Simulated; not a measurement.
The structure below was relaxed with PBE (PAW; 420 eV plane waves; scalar-relativistic without spin-orbit coupling).

```
Zn2O
1.0
    4.59672     0.00000     0.00000
    0.00000     4.59672     0.00000
    0.00000     0.00000     4.59672
Zn O
4 2
Cartesian
  3.44754   3.44754   3.44754
  3.44754   1.14918   1.14918
  1.14918   3.44754   1.14918
  1.14918   1.14918   3.44754
  0.00000   0.00000   0.00000
  2.29836   2.29836   2.29836
```

**Question.** Find the space group and the Wyckoff positions.

**Answer.** Space group Pn-3m, origin choice 1 (No. 224); a = 4.597 Å, b = 4.597 Å, c = 4.597 Å, α = 90.00°, β = 90.00°, γ = 90.00°

```tsv
atom	site	symmetry	x	y	z
Zn	4c	.-3m	0.7500	0.7500	0.7500
O	2a	-43m	0.0000	0.0000	0.0000
```

**Question.** Describe the coordination.

**Answer.** The crystal has 6 atoms in its conventional cell. Conventional cell: a = b = c = 4.5967 Å, α = β = γ = 90.00°. Zn has 2 O at 1.990 Å (linear). O is coordinated by 4 Zn at 1.990 Å (tetrahedral). (Neighbours: up to the widest gap in distance over summed covalent radii, below 1.35, at either atom; cation-cation and far metal-metal contacts left out.)

Swap products start from the parent's structure and symmetry; they can be hypothetical, and stability was not tested.
